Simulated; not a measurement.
Base system: TeO2 (space group P2_12_12_1, No. 19; a = 4.996 Å, b = 4.999 Å, c = 7.653 Å). Axes: x, y, z lie along a, b, c of the conventional cell.

Method: plane-wave PAW DFT at the PBE level (unnamed code 420 eV), scalar-relativistic without spin-orbit coupling, earlier PAW set.

Base values:

The gap character is indirect, Y–Γ (60 % along) → k = (0.167, 1/3, 0) in the run's primitive reciprocal basis and the shortest interatomic distance is 1.907 Å.

Modification: the cell is stretched by 0.71 % along z with no lateral relaxation, atoms relaxed at fixed cell.

What does the calculation give for the gap character, energy relative to the base, shortest interatomic distance and stress after the change?

The gap character changes from indirect, Y–Γ (60 % along) → k = (0.167, 1/3, 0) in the run's primitive reciprocal basis to indirect, Γ–X (60 % along) → k = (0.167, 1/3, 0) in the run's primitive reciprocal basis; the energy is nearly the same; the shortest interatomic distance is nearly the same (1.907 Å against 1.906 Å); the stress (xx, yy, zz, yz, xz, xy; compression positive) amounts to (-0.07, -0.08, -0.47, 0.00, 0.00, 0.00) GPa.

With Te present, leaving out spin-orbit coupling can change the band edges. The cells carry an imposed strain or load. Stability against distortions was not tested.
